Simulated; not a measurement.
Start of a relaxation of (Si,C)3N4 alloy cell C3N32Si21 (beta-Si3N4 type start), prepared with a machine-learned potential:

```yaml
crystal:
  lattice:
    - [7.52823, 0.00848, 2.98758]
    - [-3.71442, 6.49965, 2.87722]
    - [-3.71706, -6.53552, 5.83220]
  atoms:
    - { symbol: Si, position: [0.15587, 0.74752, 0.92939] }
    - { symbol: Si, position: [0.41210, 0.01004, 0.17273] }
    - { symbol: Si, position: [0.64938, 0.25637, 0.43862] }
    - { symbol: Si, position: [0.88938, 0.49380, 0.67922] }
    - { symbol: Si, position: [0.58846, 0.00655, 0.81887] }
    - { symbol: Si, position: [0.83121, 0.24344, 0.07446] }
    - { symbol: Si, position: [0.11191, 0.49380, 0.31007] }
    - { symbol: Si, position: [0.35045, 0.74418, 0.57252] }
    - { symbol: Si, position: [0.30137, 0.15301, 0.90288] }
    - { symbol: C, position: [0.60456, 0.39221, 0.19652] }
    - { symbol: Si, position: [0.82488, 0.63155, 0.40330] }
    - { symbol: Si, position: [0.05741, 0.88254, 0.65996] }
    - { symbol: Si, position: [0.45220, 0.60605, 0.84820] }
    - { symbol: Si, position: [0.69784, 0.85801, 0.08884] }
    - { symbol: Si, position: [0.94102, 0.11566, 0.34469] }
    - { symbol: Si, position: [0.19356, 0.36366, 0.59705] }
    - { symbol: C, position: [0.27213, 0.48407, 0.04817] }
    - { symbol: Si, position: [0.47872, 0.69382, 0.28268] }
    - { symbol: Si, position: [0.71984, 0.94513, 0.53749] }
    - { symbol: Si, position: [0.95339, 0.20756, 0.79519] }
    - { symbol: C, position: [0.52383, 0.30572, 0.71106] }
    - { symbol: Si, position: [0.78618, 0.51410, 0.95912] }
    - { symbol: Si, position: [0.04038, 0.80435, 0.20746] }
    - { symbol: Si, position: [0.28619, 0.05527, 0.46780] }
    - { symbol: N, position: [0.28108, 0.60119, 0.95001] }
    - { symbol: N, position: [0.53262, 0.86278, 0.18756] }
    - { symbol: N, position: [0.76674, 0.10764, 0.43438] }
    - { symbol: N, position: [0.02270, 0.36059, 0.68807] }
    - { symbol: N, position: [0.47792, 0.16788, 0.80722] }
    - { symbol: N, position: [0.69896, 0.38239, 0.09153] }
    - { symbol: N, position: [0.99452, 0.64229, 0.31058] }
    - { symbol: N, position: [0.23192, 0.89174, 0.56825] }
    - { symbol: N, position: [0.70808, 0.42927, 0.76461] }
    - { symbol: N, position: [0.99424, 0.69615, 0.02968] }
    - { symbol: N, position: [0.25520, 0.95789, 0.28191] }
    - { symbol: N, position: [0.49544, 0.21054, 0.54875] }
    - { symbol: N, position: [0.92149, 0.33525, 0.94543] }
    - { symbol: N, position: [0.26726, 0.55185, 0.19820] }
    - { symbol: N, position: [0.51021, 0.79181, 0.46550] }
    - { symbol: N, position: [0.74771, 0.04487, 0.71426] }
    - { symbol: N, position: [0.03461, 0.70969, 0.75335] }
    - { symbol: N, position: [0.29934, 0.97386, 0.99485] }
    - { symbol: N, position: [0.54302, 0.23953, 0.25569] }
    - { symbol: N, position: [0.79432, 0.46760, 0.50080] }
    - { symbol: N, position: [0.69930, 0.02720, 0.99617] }
    - { symbol: N, position: [0.96925, 0.27899, 0.24192] }
    - { symbol: N, position: [0.22117, 0.52598, 0.49034] }
    - { symbol: N, position: [0.45339, 0.77965, 0.75349] }
    - { symbol: N, position: [0.30515, 0.33736, 0.01619] }
    - { symbol: N, position: [0.61889, 0.55887, 0.27730] }
    - { symbol: N, position: [0.86800, 0.82877, 0.52660] }
    - { symbol: N, position: [0.09603, 0.07783, 0.78565] }
    - { symbol: N, position: [0.39411, 0.40810, 0.71809] }
    - { symbol: N, position: [0.64956, 0.65869, 0.96795] }
    - { symbol: N, position: [0.89140, 0.91917, 0.21884] }
    - { symbol: N, position: [0.13408, 0.16620, 0.47056] }
```

Method: PBE (plane waves to 420 eV, PAW). Scalar-relativistic, without spin–orbit coupling. Its k-point mesh 3×3×3, Fermi–Dirac width 0.01 eV.

Held fixed: nothing of the cell; free forces relaxed under 0.03 eV/Å.

**Question.** What does it relax into, and how much energy is released?

**Answer.** The energy falls by 0.291 eV, and the end has space group P1.

```yaml
crystal:
  lattice:
    - [7.49849, 0.02055, 2.97528]
    - [-3.69102, 6.51416, 2.86960]
    - [-3.71776, -6.56560, 5.82063]
  atoms:
    - { symbol: Si, position: [0.15945, 0.75008, 0.92760] }
    - { symbol: Si, position: [0.41479, 0.01021, 0.17007] }
    - { symbol: Si, position: [0.65063, 0.25918, 0.43745] }
    - { symbol: Si, position: [0.89203, 0.49826, 0.67523] }
    - { symbol: Si, position: [0.58760, 0.00427, 0.82207] }
    - { symbol: Si, position: [0.83001, 0.23759, 0.07527] }
    - { symbol: Si, position: [0.10827, 0.49036, 0.31048] }
    - { symbol: Si, position: [0.34575, 0.74252, 0.57388] }
    - { symbol: Si, position: [0.30306, 0.15623, 0.90019] }
    - { symbol: C, position: [0.60841, 0.39401, 0.19565] }
    - { symbol: Si, position: [0.82362, 0.63691, 0.40102] }
    - { symbol: Si, position: [0.05536, 0.88695, 0.65912] }
    - { symbol: Si, position: [0.45326, 0.60520, 0.84713] }
    - { symbol: Si, position: [0.69608, 0.85241, 0.09108] }
    - { symbol: Si, position: [0.93806, 0.11158, 0.34619] }
    - { symbol: Si, position: [0.19281, 0.36128, 0.59651] }
    - { symbol: C, position: [0.27501, 0.48474, 0.04868] }
    - { symbol: Si, position: [0.47349, 0.69296, 0.28442] }
    - { symbol: Si, position: [0.71322, 0.94631, 0.53821] }
    - { symbol: Si, position: [0.95004, 0.20949, 0.79443] }
    - { symbol: C, position: [0.52694, 0.30464, 0.70819] }
    - { symbol: Si, position: [0.79073, 0.51412, 0.95797] }
    - { symbol: Si, position: [0.04392, 0.80343, 0.20625] }
    - { symbol: Si, position: [0.28656, 0.05305, 0.46571] }
    - { symbol: N, position: [0.28307, 0.59963, 0.95066] }
    - { symbol: N, position: [0.53001, 0.85849, 0.18693] }
    - { symbol: N, position: [0.76353, 0.10681, 0.43494] }
    - { symbol: N, position: [0.02279, 0.36259, 0.68916] }
    - { symbol: N, position: [0.48321, 0.17079, 0.80897] }
    - { symbol: N, position: [0.70178, 0.38427, 0.09225] }
    - { symbol: N, position: [0.99350, 0.64233, 0.30878] }
    - { symbol: N, position: [0.23081, 0.89405, 0.56900] }
    - { symbol: N, position: [0.71211, 0.42918, 0.76232] }
    - { symbol: N, position: [0.99728, 0.69674, 0.02725] }
    - { symbol: N, position: [0.25895, 0.95774, 0.28037] }
    - { symbol: N, position: [0.49692, 0.21008, 0.54976] }
    - { symbol: N, position: [0.92466, 0.33315, 0.95023] }
    - { symbol: N, position: [0.26276, 0.55387, 0.19851] }
    - { symbol: N, position: [0.50297, 0.79460, 0.46576] }
    - { symbol: N, position: [0.74413, 0.04740, 0.71543] }
    - { symbol: N, position: [0.03930, 0.71274, 0.75072] }
    - { symbol: N, position: [0.30233, 0.97633, 0.99172] }
    - { symbol: N, position: [0.54752, 0.24072, 0.25372] }
    - { symbol: N, position: [0.79800, 0.47019, 0.49640] }
    - { symbol: N, position: [0.69856, 0.02237, 0.99885] }
    - { symbol: N, position: [0.96209, 0.27549, 0.24488] }
    - { symbol: N, position: [0.21504, 0.52459, 0.49239] }
    - { symbol: N, position: [0.45085, 0.77825, 0.75479] }
    - { symbol: N, position: [0.31318, 0.33906, 0.02462] }
    - { symbol: N, position: [0.61823, 0.56295, 0.27565] }
    - { symbol: N, position: [0.86419, 0.83178, 0.52642] }
    - { symbol: N, position: [0.09632, 0.08373, 0.78616] }
    - { symbol: N, position: [0.39621, 0.40490, 0.71836] }
    - { symbol: N, position: [0.64758, 0.65281, 0.96947] }
    - { symbol: N, position: [0.89025, 0.91375, 0.22107] }
    - { symbol: N, position: [0.13277, 0.16285, 0.47164] }
```
